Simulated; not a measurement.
Base system: GaN in the zinc blende structure (space group F-43m, No. 216; a = 4.5485 Å).

(Cell as relaxed with PBE.)

Levels (PAW): PBE (420 eV, no SOC); r2SCAN (500 eV, no spin-orbit coupling).

Each level relaxes its own structure.

```
base                      PBE    r2SCAN
-------------------  --------  --------
volume per atom      11.76 Å³  11.37 Å³
lattice parameter a   4.549 Å   4.498 Å
band gap              1.54 eV   2.17 eV
```

One thing is altered: a fraction x = 0.75 of the Ga sites is given to Al, ordered in a cell of 8 atoms (starting symmetry I-42m) and fully relaxed.

```json
[
 {"quantity": "band gap", "PBE": "3.30 eV", "r2SCAN": "[?]"},
 {"quantity": "shift of the gap caused by the change", "PBE": "+1.76 eV", "r2SCAN": "[?]"},
 {"quantity": "valence-band top at Γ (three highest levels, from the VBM)", "PBE": "0.00, 0.00, -0.04 eV", "r2SCAN": "[?]"},
 {"quantity": "shortest interatomic distance", "PBE": "1.902 Å", "r2SCAN": "[?]"}
]
```

### Question
Given the PBE results, estimate those of r2SCAN.

### Answer

- band gap, r2SCAN: 3.98 eV
- shift of the gap caused by the change, r2SCAN: +1.81 eV
- valence-band top at Γ (three highest levels, from the VBM), r2SCAN: 0.00, 0.00, -0.04 eV
- shortest interatomic distance, r2SCAN: 1.888 Å

PBE's band gap lies 0.68 eV below r2SCAN's; PBE's shift of the gap caused by the change lies 0.05 eV below r2SCAN's; PBE's shortest interatomic distance lies 0.0148 Å above r2SCAN's (0.8 %); the two agree on the valence-band top at Γ. Neither level is exact; r2SCAN is the comparison here, not a measurement.

Each cell is one ordered arrangement of few atoms, which overstates ordering effects compared with a random alloy. No phonon test of stability was made. This is not the structure that GaN has at room temperature and ambient pressure. This is not the structure that AlN has at room temperature and ambient pressure.
